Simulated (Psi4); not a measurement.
Psi4 1.11, B3LYP/def2-svp, scf_type pk: Zr(F)(I)3 ([F][Zr]([I])([I])[I]), 5 atoms. The geometry is a generated start, not checked to be a minimum at this level.

- task = energy
- method = b3lyp
- basis = def2-svp
- memory = 7 GB
- e_convergence = 1e-08
- d_convergence = 1e-07
- guess = auto, which took SAD (default)
- diis_max_vecs = 10 (default)
- scf_initial_accelerator = adiis (default)
- dft_radial_points = 75 (default)
- dft_spherical_points = 302 (default)
- effective core potentials = those of the basis set, past Kr
- basis functions = 123
- grid points = 108313

```xyz
5

Zr     0.1586    -0.0235    -0.0664
F      1.8339    -0.2409    -0.7807
I      0.4019     0.8413     2.5650
I     -1.2134     1.8813    -1.5549
I     -1.1810    -2.4581    -0.1630
```

The reference run uses exact four-centre integrals (scf_type = pk). One run each, on a shared machine, so no times are given.

Settings tried, all else as in the reference:
- scf_type = direct, screening = csam (default), ints_tolerance = 1e-05
- scf_type = direct, screening = density, ints_tolerance = 1e-05
- scf_type = direct, screening = density, ints_tolerance = 1e-09
- scf_type = direct, screening = csam (default), ints_tolerance = 1e-07
- scf_type = direct, screening = csam (default), ints_tolerance = 1e-09
- scf_type = direct, screening = density, ints_tolerance = 1e-07

Task: Which settings reproduce the reference to 1.0 meV/atom in energy?

Result: Within it: scf_type = direct, screening = density, ints_tolerance = 1e-09; scf_type = direct, screening = csam (default), ints_tolerance = 1e-09; scf_type = direct, screening = density, ints_tolerance = 1e-07; scf_type = direct, screening = csam (default), ints_tolerance = 1e-07; scf_type = direct, screening = csam (default), ints_tolerance = 1e-05. Outside: scf_type = direct, screening = density, ints_tolerance = 1e-05.

| setting | energy against the reference |
|---|---|
| scf_type = direct, screening = density, ints_tolerance = 1e-09 | under 0.001 meV/atom |
| scf_type = direct, screening = csam (default), ints_tolerance = 1e-09 | under 0.001 meV/atom |
| scf_type = direct, screening = density, ints_tolerance = 1e-07 | +0.0012 meV/atom |
| scf_type = direct, screening = csam (default), ints_tolerance = 1e-07 | −0.0073 meV/atom |
| scf_type = direct, screening = csam (default), ints_tolerance = 1e-05 | −0.28 meV/atom |
| scf_type = direct, screening = density, ints_tolerance = 1e-05 | −2.3 meV/atom |

Total energies are compared; such shifts often cancel in part in energy differences. No test of the SCF solution's stability was run. The tolerance is a choice made for this comparison.
